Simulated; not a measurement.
Base system: ZnInGaO4 (space group R3m, No. 160; a = 3.3148 Å, c = 25.7511 Å (hexagonal axes)). This is an ordered model with Ga and Zn on separate layers; in the real crystal they share one site at random.

One thing is altered: a hydrostatic pressure of 7 GPa.

Levels (PAW): PBEsol (420 eV, without spin-orbit coupling); r2SCAN (500 eV, no spin-orbit coupling); HSE06 (420 eV, without spin-orbit coupling).

One geometry, relaxed with PBEsol, under each level:

| level | band gap | lowest conduction level above the VBM at special points | pressure |
|---|---|---|---|
| PBEsol | 1.32 eV | Γ 1.32 eV; T 2.72 eV; L 5.31 eV; F 5.43 eV | 70.0 kbar |
| r2SCAN | 1.89 eV | Γ 1.89 eV; T 3.24 eV; L 6.01 eV; F 6.14 eV | 68.8 kbar |
| HSE06 | (withheld) | (withheld) | – |

Give the withheld HSE06 results.


- HSE06, band gap: 3.17 eV
- HSE06, lowest conduction level above the VBM at special points: Γ 3.17 eV; T 4.48 eV; L 7.34 eV

Single points use the geometry relaxed with PBEsol. Their cutoffs differ, which shifts pressures a little. Load acts through the strain it causes; cell and atoms are relaxed under it. Whether these cells are dynamically stable was not tested. Competing high-pressure phases were not computed.
